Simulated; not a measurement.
**Effect of H interstitial (started 1.99 Å from the nearest host atom), symmetric start on ZrN**

Start from a 24-atom supercell of ZrN in the rock salt structure (space group Fm-3m, No. 225; a = 4.595 Å) at its relaxed geometry.

Now apply this change: one H atom is added in an open site, starting 1.99 Å from the nearest host atom, atoms relaxed at fixed cell.

All numbers come from PBE (PAW, no spin-orbit coupling), earlier PAW set. Settings: 6×5×6 k-points, 0.05 eV Fermi–Dirac smearing.

| quantity | base | changed | shift |
|---|---|---|---|
| pressure | 0.0 GPa | 2.5 GPa | +2.5 GPa |
| final site of the added atom | – | 4 Zr at 1.97 Å (tetrahedral) | – |

The cell is small, so the values are those of an ordered compound at a high defect concentration; dilute-limit values will differ. The defect started on the symmetric site and kept its symmetry, so it may sit on a saddle. All final runs are without spin polarisation. The cell with H (Zr12HN12) has an odd electron count. The defect cell is not spin-polarised.
